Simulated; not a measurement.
## CO on the 1x1 (0001) surface of hexagonal WC (cut with top plane W), one in a 2x2 cell, started at the site 'bridge W-W (span 2.9 Å)'

Method: PBE (plane waves to 420 eV, PAW).

Slab: 30 atoms, 8.4 Å thick at the start under the adsorbate (thin: gaps and levels are the slab's own); k 6x6x1, smearing 0.1 eV, dipole-corrected; 12 atoms held, the rest relaxed; symmetry of the start imposed; no spin, no spin-orbit, no U, no dispersion correction. At the end it is bonded to 3 W. In PBE this state lies 0.23 eV over the lowest of the starts that converged ('top W').

```json
{
  "adsorption energy against CO(g)": "-1.55 eV",
  "work_function_of_the_top_face": "5.81 eV",
  "change_of_the_work_function": "0.92 eV",
  "change_of_the_step_from_the_bottom_to_the_top_vacuum_level_against_the_clean_slab": "0.92 eV",
  "energy_released_by_relaxation": "1.63 eV",
  "height of the binding atom over the mean of the host atoms within 0.3 Å of the top one": "1.407 Å",
  "nearest_host_atoms_of_the_binding_atom": "W at 2.21 Å, W at 2.21 Å, W at 2.24 Å",
  "largest_move_of_a_host_atom": "0.04 Å",
  "note": "the adsorbate left its starting site by 0.8 Å",
  "cost": "around 70 core-minutes (rough)"
}
```

A negative adsorption energy means that the adsorbate is more stable on the surface than in its reference.
